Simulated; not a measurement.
Lattice thermal conductivity (direction average) of BAs (zinc blende, F-43m) from the linearised phonon Boltzmann equation (three-phonon plus isotope scattering), PBE density-functional theory (plane waves, PAW); third-order constants from a 54-atom supercell out to 4.4 Å, harmonic mesh 6×6×6, k mesh 12×12×12, scattering mesh 19×19×19. Four-phonon scattering is left out; in BAs it is strong and grows with temperature, so these κ are well above those of the real crystal and fall too slowly on heating. Dynamical quadrupoles are not included in the interpolation of the phonons between the solved wave vectors. Unless called populations, κ holds the coherence term between modes besides the Boltzmann populations.

```tsv
T (K)	κ (W/m/K)
200	3440
250	3050
300	2730
400	2250
500	1910
600	1660
800	1310
1000	?
```

Question: Fit a power law y = A x^b to κ (y) against T (x) over the rows shown, predict the withheld row, and say how far to trust it.

Answer: With u = ln x and v = ln y, the means are 5.973 and 7.706, Σ(u−ū)(v−v̄) = -1.029 and Σ(u−ū)² = 1.476, so the slope is -0.697 and the intercept 11.87. The largest residual of the fit is 120. At x = 1000 it predicts 1160; the computed value is 1090, so the extrapolation misses by +68.2 (+6.3 %). The form of the fit is imposed, not derived, and one withheld row is a single test of it.

Supercell, cutoff and meshes were set by a common rule and not converged for this crystal in particular.

Whether this phase is the stable one at each condition was not tested.

The program is a code for electronic structure.
